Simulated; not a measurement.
A 64-atom cell of Zn(S,Se) started in the zinc blende structure, site fractions S 0.125, Se 0.875, short-range order -0.05 among the nearest mixed sites of the first mixed sublattice (0 is random, a negative value favours unlike neighbours), space group Cm at the end. The mixed sublattice has 32 sites.

The mixing enthalpy is taken against the end members in the zinc blende type, relaxed in the same cell and mesh.

All values below come from PBE (plane waves to 420 eV, PAW). Spin–orbit coupling is left out; PBE gaps are too small against experiment. Its k-point mesh 2×2×2 shifted by 0.5, 0.5, 0.5, Fermi–Dirac width 0.01 eV.

| cell | energy at zero smearing (eV) |
|---|---|
| ZnS | -135127.498 |
| ZnSe | -281265.177 |
| Zn8SSe7 | -262997.701 |

Work out the mixing enthalpy per mixed site and the interaction parameter Ω of a regular solution.

With x = 28/32 of the second end member, ΔH = [-262997.701 − 4/32 × (-135127.498) − 28/32 × (-281265.177)] / 32 = 8.3 meV against the separate end members. Ω = ΔH / x(1 − x) = 76 meV, which puts the top of the miscibility gap of this model at Ω / 2k = 440 K.
